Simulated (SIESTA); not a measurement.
# Input and output of a self-consistent single point for Fe₃Ge (Fm-3m, 4 atoms in the cell) (SIESTA)

Level of theory: GGA PBEsol, numerical atomic orbitals DZP, PseudoDojo PBEsol standard norm-conserving potentials (rewritten from UPF to PSML) (SIESTA).

Input as run:

```
# files in the folder: Fe.psml Ge.psml (PseudoDojo PBEsol standard)
SystemName  Fe3Ge
SystemLabel fe3ge

NumberOfAtoms                4
NumberOfSpecies              2
%block ChemicalSpeciesLabel
  1 26 Fe
  2 32 Ge
%endblock ChemicalSpeciesLabel
LatticeConstant              4.035785 Ang
%block LatticeVectors
     0.000000000    0.707106796    0.707106796
     0.707106796    0.000000000    0.707106796
     0.707106796    0.707106796    0.000000000
%endblock LatticeVectors
AtomicCoordinatesFormat      ScaledCartesian
%block AtomicCoordinatesAndAtomicSpecies
     0.707106796    0.707106796    0.707106796  1
     0.353553398    0.353553398    0.353553398  1
     1.060660194    1.060660194    1.060660194  1
     0.000000000    0.000000000    0.000000000  2
%endblock AtomicCoordinatesAndAtomicSpecies

XC.functional                GGA
XC.authors                   PBEsol
PAO.BasisSize                DZP
PAO.EnergyShift              0.01 Ry
MeshCutoff                   350 Ry
%block kgrid.MonkhorstPack
    7   0   0  0.0
    0   7   0  0.0
    0   0   7  0.0
%endblock kgrid.MonkhorstPack
OccupationFunction           MP
OccupationMPOrder            0
ElectronicTemperature        1578.21 K
Spin                         polarized
%block DM.InitSpin
  1 +4.00
  2 +4.00
  3 +4.00
  4 +0.00
%endblock DM.InitSpin

MaxSCFIterations             150
SCF.Mixer.Method             Pulay
SCF.Mixer.Weight             0.1
SCF.Mixer.History            8
SCF.DM.Tolerance             1.0E-04
Diag.ParallelOverK           true
WriteForces                  true
Charge.Mulliken              end
```

Output (repeated stretches shortened):

```
reinit: Reading from file input.fdf

reinit: System Name: Fe3Ge
reinit: System Label: fe3ge

NOTE on units for spin output:
{S} is the spin magnetic moment, in units of the Bohr magneton,
assuming a g-factor for the electron spin of exactly 2.
The spin magnetic moment is then numerically equal to the charge inbalance,
in units of electrons, between the spin-up and -down channels.

coor:   Atomic-coordinates input format  =     Cartesian coordinates
coor:                                          (in units of alat)

siesta: Atomic coordinates (Bohr) and species
siesta:      5.39277   5.39277   5.39277  1        1
siesta:      2.69639   2.69639   2.69639  1        2
siesta:      8.08916   8.08916   8.08916  1        3
siesta:      0.00000   0.00000   0.00000  2        4

siesta: System type = bulk

initatomlists: Number of atoms, orbitals, and projectors:      4    75    72

siesta: ******************** Simulation parameters ****************************
redata: Spin configuration                          = collinear
redata: Time-Reversal Symmetry                      = T
redata: Number of Atomic Species                    =        2
redata: Mesh Cutoff                                 =   350.0000 Ry
redata: Net charge of the system                    =     0.0000 |e|
redata: Min. number of SCF Iter                     =        0
redata: Max. number of SCF Iter                     =      150
redata: SCF convergence failure will abort job
redata: SCF mix quantity                            = Hamiltonian
redata: Mix DM or H after convergence               =   F
redata: Recompute H after scf cycle                 =   F
redata: Mix DM in first SCF step                    =   T
redata: No kicks to SCF
redata: DM Mixing Weight for Kicks                  =     0.5000
redata: Require Harris convergence for SCF          =   F
redata: Harris energy tolerance for SCF             =     0.000100 eV
   [... lines left out ...]
diag: Used triangular part                          = Lower
diag: Absolute tolerance                            =  0.100E-15
diag: Orthogonalization factor                      =  0.100E-05
diag: Memory factor                                 =  1.0000

superc: Internal auxiliary supercell:     5 x     5 x     5  =     125
superc: Number of atoms, orbitals, and projectors:    500   9375   9000

                        Single-point calculation

superc: Internal auxiliary supercell:     5 x     5 x     5  =     125
superc: Number of atoms, orbitals, and projectors:    500   9375   9000

outcell: Unit cell vectors (Ang):
        0.000000    2.853731    2.853731
        2.853731    0.000000    2.853731
        2.853731    2.853731    0.000000

outcell: Cell vector modules (Ang)   :    4.035785    4.035785    4.035785
outcell: Cell angles (23,13,12) (deg):     60.0000     60.0000     60.0000
outcell: Cell volume (Ang**3)        :     46.4803
new_DM -- step:     1
Initializing Density Matrix...

Attempting to read DM from file... Failed...
DM filled with atomic data (user-defined):

InitMesh: MESH = 40 x 40 x 40 = 64000
InitMesh: Mesh cutoff (required, used) =   350.000   407.246 Ry

stepf: Methfessel-Paxton step function
       Using Hermite-Gauss polynomials of order  0
        iscf     Eharris(eV)        E_KS(eV)     FreeEng(eV)     dDmax    Ef(eV) dHmax(eV)
   scf:    1   -12594.677607   -12636.066808   -12636.095236  0.624762 -2.086498 12.735228
     spin moment: {S} , |S| = {        0.0        0.0    7.98687 }     7.98687
   scf:    2   -12645.823203   -12641.370613   -12641.403687  0.156362 -2.731827  8.549721
     spin moment: {S} , |S| = {        0.0        0.0    7.87368 }     7.87368
   scf:    3   -12646.725144   -12645.312590   -12645.353230  0.246714 -3.926529  2.820248
     spin moment: {S} , |S| = {        0.0        0.0    7.63650 }     7.63650
   scf:    4   -12645.495025   -12645.405526   -12645.446316  0.012146 -3.995984  2.409548
     spin moment: {S} , |S| = {        0.0        0.0    7.50912 }     7.50912
   scf:    5   -12645.996799   -12645.701890   -12645.728992  0.042891 -4.107264  0.373562
     spin moment: {S} , |S| = {        0.0        0.0    6.86802 }     6.86802
   scf:    6   -12645.330129   -12645.600855   -12645.627702  0.053965 -4.389806  1.954697
   [... lines left out ...]
   scf:   11   -12645.807784   -12645.809022   -12645.840568  0.007442 -4.295131  0.058417
     spin moment: {S} , |S| = {        0.0        0.0    6.05033 }     6.05033
   scf:   12   -12645.808234   -12645.808777   -12645.840765  0.001477 -4.292304  0.019096
     spin moment: {S} , |S| = {        0.0        0.0    6.03521 }     6.03521
   scf:   13   -12645.804774   -12645.806426   -12645.840456  0.006276 -4.307024  0.038005
     spin moment: {S} , |S| = {        0.0        0.0    5.97115 }     5.97115
   scf:   14   -12645.810472   -12645.808274   -12645.840806  0.004284 -4.296637  0.004579
     spin moment: {S} , |S| = {        0.0        0.0    6.01843 }     6.01843
   scf:   15   -12645.809025   -12645.808638   -12645.840818  0.001030 -4.294553  0.000673
     spin moment: {S} , |S| = {        0.0        0.0    6.02966 }     6.02966
   scf:   16   -12645.808581   -12645.808609   -12645.840818  0.000090 -4.294736  0.000769
     spin moment: {S} , |S| = {        0.0        0.0    6.02874 }     6.02874
SCF Convergence by DM+H criterion
max |DM_out - DM_in|         :     0.0000896025
max |H_out - H_in|      (eV) :     0.0007690697
SCF cycle converged after 16 iterations

Using DM_out to compute the final energy and forces

siesta: E_KS(eV) =           -12645.8086

siesta: E_KS - E_eggbox =    -12645.8086

siesta: Atomic forces (eV/Ang):
     1   -0.000000   -0.000000   -0.000000
     2   -0.000263   -0.000263   -0.000263
     3    0.000263    0.000263    0.000263
     4    0.000000    0.000000    0.000000
   Tot    0.000000    0.000000   -0.000000
   Max    0.000263
   Res    0.000186    sqrt( Sum f_i^2 / 3N )
   Max    0.000263    constrained

Stress tensor Voigt[x,y,z,yz,xz,xy] (kbar):       56.04       56.04       56.04       -0.59       -0.59       -0.59
(Free)E + p*V (eV/cell)   -12647.4665
Target enthalpy (eV/cell)   -12645.8408

siesta: Program's energy decomposition (eV):
siesta: Ebs     =     -2072.044286
siesta: Eions   =     17170.666552
siesta: Ena     =      1782.944426
siesta: Ekin    =      6538.293709
siesta: Enl     =     -1869.325568
siesta: Eso     =         0.000000
siesta: Edftu   =         0.000000
siesta: DEna    =       101.652558
siesta: DUscf   =         1.964582
siesta: DUext   =         0.000000
siesta: Ex      =     -1910.361410
siesta: Ec      =      -120.310354
siesta: Exc     =     -2030.671764
siesta: Eharris =    -12645.808581
siesta: Etot    =    -12645.808609
siesta: FreeEng =    -12645.840818

siesta: Stress tensor (static) (eV/Ang**3):
siesta:     0.034977   -0.000370   -0.000370
siesta:    -0.000370    0.034977   -0.000370
siesta:    -0.000370   -0.000370    0.034977

siesta: Cell volume =         46.480318 Ang**3

siesta: Pressure (static):
siesta:                Solid            Molecule  Units
siesta:          -0.00038094         -0.00038112  Ry/Bohr**3
siesta:          -0.03497673         -0.03499290  eV/Ang**3
siesta:         -56.03889478        -56.06481164  kBar

mulliken: Atomic and Orbital Populations:

   [... lines left out ...]

mulliken: Spin DOWN

Species: Fe
Atom  Qatom  Qorb
               3s      4s      4s      3py     3pz     3px     4py     4pz
               4px     3dxy    3dyz    3dz2    3dxz    3dx2-y2 3dxy    3dyz
               3dz2    3dxz    3dx2-y2
   1  6.513   0.922   0.451  -0.154   1.003   1.003   1.003   0.141   0.141
              0.141   0.606   0.606   0.175   0.606   0.175  -0.084  -0.084

             -0.027  -0.084  -0.027
   2  6.768   0.931   0.043   0.015   0.993   0.993   0.993   0.147   0.147
              0.147   0.616   0.616   0.454   0.616   0.454  -0.088  -0.088

             -0.066  -0.088  -0.066
   3  6.768   0.931   0.043   0.015   0.993   0.993   0.993   0.147   0.147
              0.147   0.616   0.616   0.454   0.616   0.454  -0.088  -0.088

             -0.066  -0.088  -0.066

Species: Ge
Atom  Qatom  Qorb
               4s      4s      4py     4pz     4px     4py     4pz     4px
               3dxy    3dyz    3dz2    3dxz    3dx2-y2 4dxy    4dyz    4dz2
               4dxz    4dx2-y2
   4  7.937   0.495   0.118   0.490   0.490   0.490   0.016   0.016   0.016
              1.005   1.005   1.010   1.005   1.010   0.134   0.134   0.185

              0.134   0.185

mulliken: Qtot =       27.986

Mulliken Atomic Populations:
Atom #   charge [q] valence [e]      Sz [e]  Species
     1     0.300254   15.699746    2.674221  Fe
     2     0.619666   15.380334    1.843998  Fe
     3     0.619656   15.380344    1.843995  Fe
     4    -1.539577   15.539577   -0.333475  Ge
 Total    -0.000000                6.028739
```

The run converged in 16 iterations.

The starting cell comes from a database of computed structures (which also holds hypothetical and non-ambient phases and stackings), without a prior relaxation at this level. Its lattice was rescaled by a random factor within 2.5 % of one. The magnetic order is the one reached from the typed start; others were not searched systematically. Values carry the incompleteness of an atom-centred basis. With a pressure of about -6 GPa the cell is away from its equilibrium volume at this level.

Cost on one core of a shared machine: roughly 2 min.
